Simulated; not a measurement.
For L1₀ (CuAu-type) FePd, r²SCAN (PAW) gives:

| Quantity | Result |
|---|---|
| lattice parameter a | 2.707 Å |
| c axis length | 3.739 Å |
| enthalpy of formation | -0.124 eV/atom |
| magnetic moment on Fe (within its atomic sphere) | 3.27 μB |

**Question.** What does HSE06-D3(BJ) (plane waves, PAW) give for the same quantities?

**Answer.** 
- lattice constant a: 2.703 Å (falls by 0.1 %)
- lattice parameter c: 3.698 Å (falls by 1.1 %)
- formation enthalpy: -0.324 eV/atom (moves by -0.200 eV/atom)
- magnetic moment on Fe (within its atomic sphere): 3.44 μB (goes up by 0.17 μB)

Changes are worked out from the printed values.

Unless a cell is named, each level is at its own relaxed cell (r²SCAN 13.70, HSE06-D3(BJ) 13.51 Å³/atom).

Spin-polarised runs: r²SCAN (parallel moments), HSE06-D3(BJ) (parallel moments). Formation enthalpies are against bcc Fe and fcc Pd, with Pd run without moments.

The program's density-functional and Hartree–Fock values are scalar-relativistic unless marked +SOC, with PAW data made under PBE.
